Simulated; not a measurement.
CoSi2, pressure series

The reference is CoSi2 (space group P6/mmm, No. 191; a = 4.119 Å, c = 2.477 Å), a hypothetical AlB2-type cell; real CoSi2 has the cubic fluorite structure.

Cell and atoms are relaxed at each pressure.

Calculations: Kohn–Sham DFT with the PBEsol functional, run with PAW and 420 eV plane waves, no spin-orbit coupling.

Notes on the quantities. enthalpy: H = E + PV relative to the base's energy.

| variant | enthalpy | lattice parameter a |
|---|---|---|
| base | – | 4.119 Å |
| P = −2 GPa | ___ | ___ |
| P = −1 GPa | -0.08 eV/atom | 4.128 Å |
| P = 0.3 GPa | +0.02 eV/atom | 4.116 Å |
| P = 0.7 GPa | +0.05 eV/atom | 4.113 Å |
| P = 1.5 GPa | +0.11 eV/atom | 4.106 Å |
| P = 3 GPa | +0.23 eV/atom | 4.093 Å |
| P = 5 GPa | +0.37 eV/atom | 4.077 Å |
| P = 7.5 GPa | +0.56 eV/atom | 4.058 Å |
| P = 10 GPa | +0.74 eV/atom | 4.040 Å |

Question: Fill in the withheld entries from the trend.

Answer: 
- P = −2 GPa, enthalpy: -0.15 eV/atom
- P = −2 GPa, lattice parameter a: 4.137 Å

Relaxations keep the symmetry of their start, so a distortion to a lower symmetry or another phase is not found. Starting moments died away in a run here; a magnetic solution may still exist. Run without spin polarisation: CoSi2.
